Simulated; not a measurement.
# Stackings of GaS on ZrS2

Shifts are of the upper layer in fractions of its own cell; each row is held in its registry by symmetry or ends near it. The vacuum step is the top level less the bottom one. Sheets (ZrS2 octahedral (1T); layers strained to one cell).

Level of theory: PBE+D3(BJ) (plane waves to 420 eV, PAW). Scalar-relativistic, without spin–orbit coupling; PBE gaps are too small against experiment. A dipole correction is on.

```json
[
 {"registry and contact": "antiparallel, no shift; facing S atop S", "space group": "P3m1", "spacing (Å)": "3.50", "energy over the lowest (meV/Å²)": "6.9", "vacuum step (eV)": "-0.18", "PBE gap (eV)": "0.94"},
 {"registry and contact": "antiparallel, shifted by (1/3,2/3); facing atoms over hollows or bridges", "space group": "P3m1", "spacing (Å)": "(withheld)", "energy over the lowest (meV/Å²)": "0.0", "vacuum step (eV)": "-0.05", "PBE gap (eV)": "0.74"},
 {"registry and contact": "antiparallel, shifted by (2/3,1/3); facing atoms over hollows or bridges", "space group": "P3m1", "spacing (Å)": "3.04", "energy over the lowest (meV/Å²)": "1.7", "vacuum step (eV)": "-0.04", "PBE gap (eV)": "0.77"},
 {"registry and contact": "parallel, no shift; facing atoms over hollows or bridges", "space group": "P3m1", "spacing (Å)": "2.96", "energy over the lowest (meV/Å²)": "0.6", "vacuum step (eV)": "-0.04", "PBE gap (eV)": "0.75"},
 {"registry and contact": "parallel, shifted by (1/3,2/3); facing atoms over hollows or bridges", "space group": "P3m1", "spacing (Å)": "3.02", "energy over the lowest (meV/Å²)": "1.6", "vacuum step (eV)": "+0.02", "PBE gap (eV)": "0.71"},
 {"registry and contact": "parallel, shifted by (2/3,1/3); facing S atop S", "space group": "P3m1", "spacing (Å)": "3.50", "energy over the lowest (meV/Å²)": "6.9", "vacuum step (eV)": "-0.20", "PBE gap (eV)": "0.96"}
]
```

### Question
Complete the blanks.

### Answer

- antiparallel, shifted by (1/3,2/3); facing atoms over hollows or bridges, spacing (Å): 2.90
